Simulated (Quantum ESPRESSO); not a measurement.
## Input and output of a self-consistent single point for MgTi₄O₈ (R-3m, 13 atoms in the cell) (Quantum ESPRESSO)

Method of the run: LDA (PW92), PseudoDojo standard norm-conserving (LDA) pseudopotentials (plane waves; Quantum ESPRESSO 7.5).

The input file:

```fortran
&CONTROL
    calculation = 'scf'
    outdir = './work'
    pseudo_dir = './'
    verbosity = 'high'
    tprnfor = .true.
    tstress = .true.
/
&SYSTEM
    ibrav = 0
    nat = 13
    ntyp = 4
    ecutwfc = 85
    occupations = 'smearing'
    smearing = 'cold'
    degauss = 0.0099958
    nspin = 2
    starting_magnetization(3) = 0.083
/
&ELECTRONS
    conv_thr = 1e-10
    mixing_beta = 0.5
/
ATOMIC_SPECIES
Mg    24.3050  Mg.upf
Ti1   47.8670  Ti.upf
Ti2   47.8670  Ti.upf
O     15.9990  O.upf
CELL_PARAMETERS {angstrom}
   3.01087486     1.73832941     4.78523000
  -3.01087486     1.73832941     4.78523000
   0.00000000    -3.47665882     4.78523000
ATOMIC_POSITIONS {crystal}
Mg    0.00000000    0.00000000    0.00000000
Ti1   0.50000000    0.00000000    0.50000000
Ti1   0.50000000    0.50000000    0.00000000
Ti1   0.00000000    0.50000000    0.50000000
Ti2   0.50000000    0.50000000    0.50000000
O     0.28076000    0.74526300    0.74526300
O     0.71924000    0.25473700    0.25473700
O     0.74526300    0.28076000    0.74526300
O     0.25473700    0.71924000    0.25473700
O     0.74526300    0.74526300    0.28076000
O     0.25473700    0.25473700    0.71924000
O     0.73429200    0.73429200    0.73429200
O     0.26570800    0.26570800    0.26570800
K_POINTS {automatic}
4 4 4  0 0 0
```

The program printed (abridged):

```
     Message from routine setup:
     using ibrav=0 with symmetry is DISCOURAGED, use correct ibrav instead
     G-vector sticks info
     --------------------
     sticks:   dense  smooth     PW     G-vecs:    dense   smooth      PW
     Sum        2961    2961    833               107459   107459   15827

     bravais-lattice index     =            0
     lattice parameter (alat)  =      11.1775  a.u.
     unit-cell volume          =    1014.0876 (a.u.)^3
     number of atoms/cell      =           13
     number of atomic types    =            4
     number of electrons       =       106.00
     number of Kohn-Sham states=           64
     kinetic-energy cutoff     =      85.0000  Ry
     charge density cutoff     =     340.0000  Ry
     scf convergence threshold =      1.0E-10
     mixing beta               =       0.5000
     number of iterations used =            8  plain     mixing
     Exchange-correlation= SLA  PW   NOGX NOGC
                           (   1   4   0   0   0   0   0)

     crystal axes: (cart. coord. in units of alat)
               a(1) = (   0.509036   0.293892   0.809018 )
               a(2) = (  -0.509036   0.293892   0.809018 )
               a(3) = (   0.000000  -0.587784   0.809018 )

     reciprocal axes: (cart. coord. in units 2 pi/alat)
               b(1) = (  0.982250  0.567102  0.412022 )
               b(2) = ( -0.982250  0.567102  0.412022 )
               b(3) = (  0.000000 -1.134204  0.412022 )

     ./Mg.upf
     Pseudo is Norm-conserving, Zval = 10.0
     Using radial grid of 1510 points,  4 beta functions with:

     ./Ti.upf
     Pseudo is Norm-conserving + core correction, Zval = 12.0
     Using radial grid of 1568 points,  6 beta functions with:

     ./Ti.upf
     Pseudo is Norm-conserving + core correction, Zval = 12.0
     Using radial grid of 1568 points,  6 beta functions with:

     ./O.upf
     Pseudo is Norm-conserving + core correction, Zval =  6.0
   [... lines left out ...]
                       cart. coord. in units 2pi/alat
        k(    1) = (   0.0000000   0.0000000   0.0000000), wk =   0.0156250
        k(    2) = (   0.0000000  -0.2835510   0.1030055), wk =   0.0937500
        k(    3) = (   0.0000000   0.5671021  -0.2060110), wk =   0.0468750
        k(    4) = (  -0.2455624  -0.1417755   0.2060110), wk =   0.0937500
        k(    5) = (  -0.2455624   0.7088776  -0.1030055), wk =   0.1875000
        k(    6) = (  -0.2455624   0.4253265   0.0000000), wk =   0.0937500
        k(    7) = (   0.4911248   0.2835510  -0.4120221), wk =   0.0468750
        k(    8) = (   0.0000000   0.0000000   0.3090166), wk =   0.0312500
        k(    9) = (   0.0000000   0.8506531   0.0000000), wk =   0.0937500
        k(   10) = (   0.0000000   0.5671021   0.1030055), wk =   0.0937500
        k(   11) = (   0.7366872   0.4253265  -0.3090166), wk =   0.0937500
        k(   12) = (   0.7366872   0.1417755  -0.2060110), wk =   0.0937500
        k(   13) = (   0.0000000   0.0000000  -0.6180331), wk =   0.0156250

     Dense  grid:   107459 G-vectors     FFT dimensions: (  72,  72,  72)

     Initial potential from superposition of free atoms

     starting charge     105.9939, renormalised to     106.0000
     Self-consistent Calculation

     iteration #  1     ecut=    85.00 Ry     beta= 0.50
     Davidson diagonalization with overlap

---- Real-time Memory Report at c_bands before calling an iterative solver
           510 MiB given to the printing process from OS
           485 MiB allocation reported by mallinfo(arena+hblkhd)
------------------
     ethr =  1.00E-02,  avg # of iterations =  2.0

     total energy              =    -857.33682273 Ry
     estimated scf accuracy    <       4.16013999 Ry

     total magnetization       =     0.72 Bohr mag/cell
     absolute magnetization    =     0.74 Bohr mag/cell

     iteration #  2     ecut=    85.00 Ry     beta= 0.50
     Davidson diagonalization with overlap

---- Real-time Memory Report at c_bands before calling an iterative solver
           565 MiB given to the printing process from OS
           550 MiB allocation reported by mallinfo(arena+hblkhd)
------------------
     ethr =  3.92E-03,  avg # of iterations =  5.0

     total energy              =    -857.19378980 Ry
   [... lines left out ...]

---- Real-time Memory Report at c_bands before calling an iterative solver
           625 MiB given to the printing process from OS
           609 MiB allocation reported by mallinfo(arena+hblkhd)
------------------
     ethr =  4.54E-13,  avg # of iterations =  2.3

     Magnetic moment per site  (integrated on atomic sphere of radius R)
     atom   1 (R=0.151)  charge=  8.1733  magn=  0.0000
     atom   2 (R=0.139)  charge=  8.6614  magn=  0.0000
     atom   3 (R=0.139)  charge=  8.6614  magn=  0.0000
     atom   4 (R=0.139)  charge=  8.6614  magn=  0.0000
     atom   5 (R=0.145)  charge=  8.8557  magn=  0.0000
     atom   6 (R=0.139)  charge=  5.4794  magn= -0.0000
     atom   7 (R=0.139)  charge=  5.4794  magn= -0.0000
     atom   8 (R=0.139)  charge=  5.4794  magn= -0.0000
     atom   9 (R=0.139)  charge=  5.4794  magn= -0.0000
     atom  10 (R=0.139)  charge=  5.4794  magn= -0.0000
     atom  11 (R=0.139)  charge=  5.4794  magn= -0.0000
     atom  12 (R=0.139)  charge=  5.4610  magn= -0.0000
     atom  13 (R=0.139)  charge=  5.4610  magn= -0.0000
     End of self-consistent calculation

 ------ SPIN UP ------------

          k = 0.0000 0.0000 0.0000 ( 13431 PWs)   bands (ev):

   -65.6574 -48.2440 -48.1708 -48.1638 -48.1638 -33.0923 -33.0923 -33.0477
   -25.4671 -25.0674 -25.0125 -25.0125 -24.7575 -24.7575 -24.6874 -24.6823
   -24.6823 -24.6204 -24.5350 -24.5350 -10.3713  -9.4747  -9.4747  -9.0819
    -8.8590  -8.8590  -8.8449  -8.2387   1.2154   2.3914   2.5481   2.5481
     3.5618   3.5618   3.6007   3.6007   3.6897   4.1098   4.1134   4.1134
     4.9514   4.9514   5.4323   5.4323   5.6026   5.6369   5.6774   5.8002
     5.8002   6.5517   6.5517   6.8303   8.8765   8.8765   9.8239  10.2411
    10.2411  10.7327  11.0052  11.0052  11.0731  11.3127  11.3127  11.3501

     occupation numbers
     1.0000   1.0000   1.0000   1.0000   1.0000   1.0000   1.0000   1.0000
     1.0000   1.0000   1.0000   1.0000   1.0000   1.0000   1.0000   1.0000
     1.0000   1.0000   1.0000   1.0000   1.0000   1.0000   1.0000   1.0000
     1.0000   1.0000   1.0000   1.0000   1.0000   1.0000   1.0000   1.0000
     1.0000   1.0000   1.0000   1.0000   1.0000   1.0000   1.0000   1.0000
     1.0000   1.0000   1.0000   1.0000   1.0000   1.0000   1.0000   1.0000
     1.0000   1.0000   1.0000   1.0000   1.0000   1.0000   0.0208   0.0000
     0.0000   0.0000   0.0000   0.0000   0.0000   0.0000   0.0000   0.0000

          k = 0.0000-0.2836 0.1030 ( 13435 PWs)   bands (ev):

   -65.6574 -48.2368 -48.1732 -48.1687 -48.1638 -33.0923 -33.0921 -33.0477
   -25.4138 -25.0454 -25.0080 -24.9795 -24.7639 -24.7585 -24.7345 -24.6958
   -24.6942 -24.6423 -24.5586 -24.5356 -10.2006  -9.4705  -9.4065  -9.0407
    -8.9870  -8.9278  -8.8540  -8.3579   1.5755   2.6493   2.7963   2.8980
     3.3201   3.3358   3.6022   3.6380   3.7275   4.0663   4.1074   4.1635
     4.7884   4.8721   5.0276   5.1942   5.2089   5.5393   5.6820   5.8398
     5.8556   6.1885   6.4798   6.8203   9.1575   9.2716   9.9805  10.3588
    10.3671  10.7542  10.9454  10.9782  11.0470  11.1328  11.3066  11.3361

     occupation numbers
     1.0000   1.0000   1.0000   1.0000   1.0000   1.0000   1.0000   1.0000
   [... lines left out ...]
     the Fermi energy is     9.6749 ev
!    total energy              =    -859.00215173 Ry
     total magnetization       =     0.00 Bohr mag/cell
     absolute magnetization    =     0.00 Bohr mag/cell
   [... lines left out ...]

     atom    1 type  1   force =     0.00000000    0.00000000   -0.00000000
     atom    2 type  2   force =     0.00000000   -0.00000000    0.00000000
     atom    3 type  2   force =     0.00000000    0.00000000    0.00000000
     atom    4 type  2   force =     0.00000000   -0.00000000    0.00000000
     atom    5 type  3   force =     0.00000000   -0.00000000   -0.00000000
     atom    6 type  4   force =     0.02106451    0.01216160    0.01250476
     atom    7 type  4   force =    -0.02106451   -0.01216160   -0.01250476
     atom    8 type  4   force =    -0.02106451    0.01216160    0.01250476
     atom    9 type  4   force =     0.02106451   -0.01216160   -0.01250476
     atom   10 type  4   force =     0.00000000   -0.02432320    0.01250476
     atom   11 type  4   force =     0.00000000    0.02432320   -0.01250476
     atom   12 type  4   force =     0.00000000    0.00000000   -0.03043014
     atom   13 type  4   force =    -0.00000000    0.00000000    0.03043014

     Total force =     0.079624     Total SCF correction =     0.000005

          total   stress  (Ry/bohr**3)                   (kbar)     P=     -127.44
  -0.00087774   0.00000000  -0.00000000         -129.12        0.00       -0.00
   0.00000000  -0.00087774   0.00000000            0.00     -129.12        0.00
   0.00000000  -0.00000000  -0.00084357            0.00       -0.00     -124.09

   JOB DONE.
```

The run converged in 20 iterations.

The starting cell comes from a database of computed structures (which also holds hypothetical and non-ambient phases and stackings), without a prior relaxation at this level. The starting moments vanished: the run ended non-magnetic. With a pressure of about -13 GPa the cell is away from its equilibrium volume at this level.

Cost on one core of a shared machine: roughly 30 min.
